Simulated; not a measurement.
This concerns the formation energy of GaAs (wurtzite, P6₃mc) from the elements. Reaction: Ga (Cmce) + As (R-3m) → GaAs (wurtzite). A negative value means that the right-hand side lies lower. The value is per atom of the solid.

GaAs (wurtzite, P6₃mc), 4 atoms in the cell, strained: lattice held at the given values; this is a cell whose start was taken from, or built on, an entry of a structure database, and that this text hasn't matched to a measured one, k-point mesh 9×9×5 on the run's own vectors.
```
CELL_PARAMETERS angstrom
      3.99359     0.00000     0.00000
     -1.99679     3.45855     0.00000
      0.00000     0.00000     6.58611
ATOMIC_POSITIONS crystal
  Ga 0.33333 0.66667 0.00009
  Ga 0.66667 0.33333 0.50009
  As 0.33333 0.66667 0.37391
  As 0.66667 0.33333 0.87391
```

Ga (Cmce), 4 atoms in the cell, k-point mesh 16×16×14 on the run's own vectors. Conventional cell: a = 4.5119 Å, b = 7.6295 Å, c = 4.5072 Å, α = 90.00°, β = 90.00°, γ = 90.00°.

As (R-3m), 2 atoms in the cell, k-point mesh 12×12×12 on the run's own vectors. Conventional cell: a = b = 3.784 Å, c = 10.104 Å, α = β = 90.00°, γ = 120.00°.

Plane-wave PAW calculations with the program, its default PAW set, cutoff 420 eV, 500 eV for r2SCAN. The structures are at rest with PBE+D3(BJ), within the held lattices; other levels are single points on them. HSE06 runs on coarser k-point meshes, mended by the PBE difference between the two meshes. Some cells are metallic or hold partly filled levels, where a hybrid on a coarse mesh is less sure. Neutral cells; Fermi-Dirac smearing of at most 0.10 eV in the solids, energies taken to zero width. The lattices are those relaxed with PBE+D3(BJ) or held as stated, so at other levels the solids can be strained, which adds to the spread. A dispersion term (D3(BJ), or D4 for r2SCAN) was computed beside these levels and is taken off wherever the name lacks it. The PAW files were made for PBE and serve at the other functionals too. Space groups of crystals are read within 0.01 Å. Nuclei at rest; no vibrational terms.

Question: What value does PBE+D3(BJ) give?

Answer: -0.30 eV/atom, for Ga (Cmce) + As (R-3m) → GaAs (wurtzite).

Question: How does the value move with the functional?

Answer: 
```
Functional  value (eV/atom)  less PBE+D3(BJ)
----------  ---------------  ---------------
PBE                   -0.34            -0.04
r2SCAN                -0.46            -0.16
HSE06                 -0.46            -0.16
```

The levels shown span 0.16 eV/atom, from r2SCAN (-0.46) to PBE+D3(BJ) (-0.30).
